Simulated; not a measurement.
Take MoTe2 (space group P6_3/mmc, No. 194; a = 3.434 Å, c = 13.329 Å; layered, stacked along the Cartesian z axis) as the base. Axes: x lies along a and z along c of the hexagonal cell.

Method: PBEsol-D3(BJ) (PAW, without spin-orbit coupling).

For the base:

| Item | Result |
|---|---|
| Gap character | indirect, K–Γ (81 % along) → K–Γ (44 % along) |

The change: compressive biaxial strain of 1.80 % in the plane normal to [001], as in epitaxy on a mismatched substrate; the out-of-plane cell vector and the atoms relax.

Task: What does the calculation give for the out-of-plane strain after the change?

Result: The out-of-plane strain is +0.90 %.

Task: Estimate the effect on the in-plane stress.

Result: The mean in-plane stress (compression positive) comes out as +3.4 GPa.

Task: What happens to the gap character?

Result: The gap character becomes indirect, M → K–Γ (44 % along) (base: indirect, K–Γ (81 % along) → K–Γ (44 % along)).

With Te present, leaving out spin-orbit coupling can change the band edges. Whether these cells are dynamically stable was not tested.
